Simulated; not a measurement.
Take BN in the zinc blende structure (space group F-43m, No. 216; a = 3.625 Å) as the base. Axes: x, y, z lie along the cube axes.

Calculations: PBE, spin-orbit coupling left out.

Before the change:

```
Property                             Value
---------------------  -------------------
Volume per atom                    5.95 Å³
Valence-band top at Γ  0.00, 0.00, 0.00 eV
```

Now apply this change: tensile biaxial strain of 0.42 % in the plane normal to [111], as in epitaxy on a mismatched substrate; the out-of-plane cell vector and the atoms relax.

### Question
What happens to the in-plane stress?

### Answer
The mean in-plane stress (compression positive) amounts to -4.2 GPa.

### Question
Predict the new volume per atom.

### Answer
The volume per atom goes up by 0.05 Å³, from 5.95 Å³ to 6.00 Å³.

### Question
Predict the new valence-band top at Γ.

### Answer
The valence-band top at Γ (three highest levels, from the VBM) goes from 0.00, 0.00, 0.00 eV to 0.00, -0.02, -0.02 eV.

The levels and masses belong to the bands next to the band gap. Whether these cells are dynamically stable was not tested.
